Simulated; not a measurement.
Start from Cd in the hcp (Mg type) structure (space group P6_3/mmc, No. 194; a = 3.0161 Å, c = 5.8191 Å).

Structures relaxed with the program, PBE, PAW, cutoff 420 eV, spin-orbit coupling left out.

Base:

Simulated powder pattern, Cu Kα1, λ = 1.54056 Å (kinematic, ideal powder, no thermal factors, no anomalous dispersion; the 14 strongest lines at most, above 2 %, up to 2θ = 90°):

| 2θ (°) | I/Imax (%) | hkl |
|---|---|---|
| 30.70 | 39 | (002) |
| 34.30 | 22 | (100) |
| 37.72 | 100 | (101) |
| 46.69 | 18 | (102) |
| 59.29 | 25 | (103) |
| 61.43 | 15 | (110) |
| 63.94 | 4.4 | (004) |
| 70.24 | 20 | (112) |
| 72.29 | 2.3 | (200) |
| 74.38 | 13 | (201) |
| 74.61 | 4.2 | (104) |
| 80.56 | 3.4 | (202) |

One thing is altered: cell and atoms relaxed at a pressure of 30 GPa.

After the change:

Simulated powder pattern, Cu Kα1, λ = 1.54056 Å (kinematic, ideal powder, no thermal factors, no anomalous dispersion; the 14 strongest lines at most, above 2 %, up to 2θ = 90°):

```csv
2θ (°),d (Å),I/Imax (%),hkl
36.25,2.476,24,(100)
37.89,2.373,28,(002)
41.08,2.195,100,(101)
53.44,1.713,15,(102)
65.20,1.430,16,(110)
70.60,1.333,19,(103)
76.94,1.238,2.4,(200)
77.96,1.225,19,(112)
80.03,1.198,13,(201)
80.97,1.186,2.9,(004)
89.13,1.098,3.5,(202)
```

The indices refer to the base's conventional cell; one index is shown for lines that coincide.

Load acts through the strain it causes; cell and atoms are relaxed under it. Whether these cells are dynamically stable was not tested. No other phases were tried under pressure.
